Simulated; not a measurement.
Consider the energy of configuration A over configuration B. The value is E(A) − E(B).

Cell A: a slab of GaN (wurtzite, P6₃mc, but with the whole top Ga layer shifted to zincblende-like stacking sites, unlike in cell B) cut along (0001), 34 atoms, hexagonal cell of 6.44 Å (35.9 Å²), symmetry Cm, 11.6 Å thick under 16 Å of vacuum, in-plane vectors held at the crystal's; planes from bottom to top: Ga | Ga4N4 | N4 | Ga4 | N4 | Ga4 | GaN4 | Ga3 | As, its two faces unlike (dipole correction applied); added, foreign or displaced atoms, above the top plane and below the bottom plane and within the planes: Ga3As bound through Ga to 3 N at 2.01–2.04 Å; Ga bound to 3 N at 1.88 Å; Ga bound to 3 N at 1.99 Å; spin state with PBE: run without spin, k-point mesh 4×4×1.
```
CELL_PARAMETERS angstrom
      6.43675     0.00000     0.00000
      3.21837     5.57439     0.00000
      0.00000     0.00000    27.14296
ATOMIC_POSITIONS crystal
  N  0.99936 0.99936 0.33269
  Ga 0.15551 0.15551 0.35771
  N  0.16672 0.16672 0.42933
  Ga 0.00172 0.00172 0.45382
  N  0.00249 0.00249 0.52597
  Ga 0.16700 0.16700 0.55337
  N  0.16674 0.16674 0.63088
  Ga 0.34218 0.34218 0.65155
  N  0.02228 0.48871 0.32965
  Ga 0.15472 0.68833 0.35840
  N  0.16517 0.66772 0.43030
  Ga 0.99678 0.49966 0.45108
  N  0.00037 0.49619 0.52437
  Ga 0.17002 0.66419 0.54622
  N  0.16743 0.66559 0.61861
  Ga 0.34224 0.81520 0.65144
  N  0.48871 0.02228 0.32965
  Ga 0.68833 0.15472 0.35840
  N  0.66772 0.16517 0.43030
  Ga 0.49966 0.99678 0.45108
  N  0.49619 0.00037 0.52437
  Ga 0.66419 0.17002 0.54622
  N  0.66559 0.16743 0.61861
  Ga 0.81520 0.34224 0.65144
  N  0.48885 0.48885 0.33032
  Ga 0.66686 0.66686 0.34268
  N  0.66733 0.66733 0.42154
  Ga 0.50243 0.50243 0.44971
  N  0.50134 0.50134 0.52259
  Ga 0.66549 0.66549 0.54703
  N  0.66708 0.66708 0.61917
  Ga 0.83396 0.83396 0.62911
  Ga 0.33398 0.33398 0.29361
  As 0.49969 0.49969 0.71973
```

Cell B: a slab of GaN (wurtzite, P6₃mc) cut along (0001), 34 atoms, hexagonal cell of 6.44 Å (35.9 Å²), symmetry P3m1, 11.6 Å thick under 16 Å of vacuum, in-plane vectors held at the crystal's; planes from bottom to top: Ga | Ga4N4 | N4 | Ga4 | N4 | Ga4 | GaN4 | Ga3 | As, its two faces unlike (dipole correction applied); added, foreign or displaced atoms, above the top plane and below the bottom plane: Ga bound to 3 N at 1.99 Å; As bound to 3 Ga at 2.55 Å; spin state with PBE: run without spin, k-point mesh 4×4×1.
```xyz
34
Lattice="6.4367 0.0000 0.0000 3.2184 5.5744 0.0000 0.0000 0.0000 27.1430" Properties=species:S:1:pos:R:3 pbc="T T T"
N      0.0000     0.0000     9.0559
Ga     1.5100     0.8718     9.7276
N      1.6143     0.9320    11.6823
Ga     0.0000     0.0000    12.2927
N      0.0000     0.0000    14.2446
Ga     1.6339     0.9433    14.8255
N      1.6150     0.9324    16.7886
Ga     0.0000     0.0000    17.0362
N      1.7176     2.7246     8.9508
Ga     3.2184     3.8308     9.7276
N      3.2184     3.7103    11.6823
Ga     1.5721     2.8086    12.2423
N      1.5707     2.8094    14.2314
Ga     3.2184     3.6877    14.8255
N      3.2184     3.7096    16.7886
Ga     1.6989     2.7354    17.6809
N      3.2184     0.1251     8.9508
Ga     4.9268     0.8718     9.7276
N      4.8224     0.9320    11.6823
Ga     3.2184    -0.0428    12.2423
N      3.2184    -0.0444    14.2314
Ga     4.8029     0.9433    14.8255
N      4.8218     0.9324    16.7886
Ga     3.2184     0.1036    17.6809
N      4.7192     2.7246     8.9508
Ga     6.4367     3.7163     9.2965
N      6.4367     3.7163    11.4260
Ga     4.8646     2.8086    12.2423
N      4.8661     2.8094    14.2314
Ga     6.4367     3.7163    15.0472
N      6.4367     3.7163    17.1293
Ga     4.7379     2.7354    17.6809
Ga     3.2184     1.8581     7.9626
As     3.2184     1.8581    19.5341
```

Plane-wave PAW calculations with the program, its default PAW set, cutoff 420 eV, 500 eV for r2SCAN. The structures are at rest with PBE, within the held lattices; other levels are single points on them. HSE06 runs on coarser k-point meshes, mended by the PBE difference between the two meshes. Neutral cells; Fermi-Dirac smearing of at most 0.05 eV in the solids, energies taken to zero width. The lattices are those relaxed with PBE, so at other levels the solids can be strained, which adds to the spread. Larger cells are relaxed from a start prepared with the learned potential CHGNet, on a coarser mesh till forces fall under 0.03 eV/Å, which some starts already meet. A dispersion term (D3(BJ), or D4 for r2SCAN) was computed beside these levels and is taken off wherever the name lacks it. Static lattices, no vibrational contributions. The structures are the rest points that the relaxations reached, not proven lowest. No correction for cell size. Cell A has symmetry Cm and got no random move, so less symmetric positions, which may lie lower, weren't tried. Cell B has symmetry P3m1 and got no random move, so less symmetric positions, which may lie lower, weren't tried.

Problem. Estimate the value that HSE06 returns for this input.

Solution. 0.14 eV for A less B, so B lies lower.

Problem. What do the other levels give, and how wide is the spread?

Solution. 
```csv
Level,value (eV),less HSE06
PBE,0.11,-0.03
r2SCAN,0.13,-0.01
```

The levels span only 0.03 eV, too little to tell them apart.
